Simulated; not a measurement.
# The (0001) surface of hcp Sc in its 1x1 cell, outermost plane spacing 2.58 Å in the ideal cut

Calculation: PBE (plane waves to 420 eV, PAW).

Slab: 5 atoms, 10.3 Å thick at the start (thin: gaps and levels are the slab's own); k 13x13x1, smearing 0.1 eV, dipole-corrected; all atoms relaxed; start symmetry kept, larger cells not searched; no spin, no spin-orbit, no U.

```yaml
surface energy (mean of both faces): 1.26 J/m²
surface_energy_before_relaxation: 1.28 J/m²
work_function_of_the_top_face: 3.58 eV
energy_released_by_relaxation: 0.015 eV
cost: around 23 core-seconds (rough)
```
